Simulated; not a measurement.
# Response to strain in LiI

Take LiI in the rock salt structure (space group Fm-3m, No. 225; a = 6.019 Å) as the base. Axes: x, y, z lie along the cube axes.

Strains are applied to the cell and any free atomic positions relax; under biaxial strain the out-of-plane vector relaxes too; under stress the whole cell relaxes.

Levels (PAW): PBE (420 eV, no SOC); r2SCAN (500 eV, scalar-relativistic without spin-orbit coupling).

The base cell above is that of PBE; each level relaxes its own structures.

| case | band gap, PBE | band gap, r2SCAN |
|---|---|---|
| biaxial strain −0.81 %, plane normal [001], relaxed out of plane | 4.27 eV | 4.97 eV |
| biaxial strain +1.13 %, plane normal [001], relaxed out of plane | 4.18 eV | [?] |
| biaxial strain −3.40 %, plane normal [110], relaxed out of plane | 4.04 eV | [?] |
| biaxial strain +1.46 %, plane normal [111], relaxed out of plane | 4.08 eV | [?] |
| isotropic strain +4.94 % | 3.75 eV | [?] |
| uniaxial strain ε_xx = +5.91 % | 3.97 eV | 4.81 eV |
| uniaxial strain ε_yy = −4.98 % | 4.25 eV | [?] |
| uniaxial strain ε_zz = −0.74 % | 4.27 eV | 4.99 eV |
| uniaxial stress, 0.5 GPa compression along z | 4.26 eV | 4.95 eV |
| tensor shear ε_yz = −1.42 % | 4.15 eV | 4.89 eV |

Question: Some entries are withheld; estimate them.

Answer: 
- biaxial strain +1.13 %, plane normal [001], relaxed out of plane, band gap, r2SCAN: 4.95 eV
- biaxial strain −3.40 %, plane normal [110], relaxed out of plane, band gap, r2SCAN: 4.65 eV
- biaxial strain +1.46 %, plane normal [111], relaxed out of plane, band gap, r2SCAN: 4.91 eV
- isotropic strain +4.94 %, band gap, r2SCAN: 4.57 eV
- uniaxial strain ε_yy = −4.98 %, band gap, r2SCAN: 4.87 eV

PBE lies below r2SCAN in every row, by 0.61 eV to 0.85 eV. They disagree on the order of uniaxial strain ε_xx = +5.91 % and biaxial strain −3.40 %, plane normal [110], relaxed out of plane and of 4 more pairs.

With I present, leaving out spin-orbit coupling can change the band edges. Stability under load was not tested beyond the relaxation.
